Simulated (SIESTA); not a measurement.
**A short convergence ladder for BN (P6_3mc, 4 atoms in the cell)**

```xyz
4
Lattice="1.2686 -2.1973 0.0000 1.2686 2.1973 0.0000 0.0000 0.0000 4.1989" Properties=species:S:1:pos:R:3 pbc="T T T"
B      1.2686    -0.7324     2.0995
B      1.2686     0.7324     0.0000
N      1.2686    -0.7324     3.6740
N      1.2686     0.7324     1.5746
```

Base method: GGA PBE, numerical atomic orbitals DZP, PseudoDojo PBE standard norm-conserving potentials (rewritten from UPF to PSML) in SIESTA.

Base settings: XC.functional = GGA; XC.authors = PBE; potentials = PseudoDojo PBE standard; PAO.BasisSize = DZP; PAO.EnergyShift = 0.01 Ry; MeshCutoff = 300 Ry; kgrid.MonkhorstPack = 5 5 3; OccupationFunction = FD; ElectronicTemperature = 0.05 eV; MaxSCFIterations = 150.

Core times come from one kind of shared machine, to one figure; runs under 30 s give none.

**The force threshold of a relaxation**

On BN (P3m1, 4 atoms in the cell): one atom moved by 0.15 angstrom.

In this ladder: MD.TypeOfRun = CG; MD.Steps = 40.

The mesh stays at the base's, so the ladder's end is converged at best in this setting alone.

Only quantities that move along the ladder and can be compared are tabulated.

| MD.MaxForceTol | largest force left (eV/Å) | relaxation steps | core time / last (rough) |
|---|---|---|---|
| 0.2 eV/Ang | 0.0394 | 8 | 0.7 |
| 0.1 eV/Ang | 0.0394 | 8 | 0.7 |
| 0.05 eV/Ang | 0.0394 | 8 | 0.7 |
| 0.03 eV/Ang | 0.0029 | 10 | 0.8 |
| 0.02 eV/Ang | 0.0029 | 10 | 0.8 |
| 0.01 eV/Ang | 0.0029 | 10 | 0.8 |
| 0.005 eV/Ang | 0.0029 | 10 | 0.8 |
| 0.002 eV/Ang | 0.0016 | 12 | 1 |
| 0.001 eV/Ang | 0.0007 | 15 | 1 |

Coarsest MD.MaxForceTol that holds the largest force left within 0.01 eV/Å of the last step, with all finer ones: 0.03 eV/Ang; the step before is off by 0.039 eV/Å.

On the base run: the starting cell has typed, rounded lattice constants, without a prior relaxation at this level. Its lattice was rescaled by up to half a per cent. Values carry the incompleteness of an atom-centred basis. In the base run, with a pressure of about 9 GPa the cell is away from its equilibrium volume at this level. A gap is left out here, as mesh or smearing make it unsure.
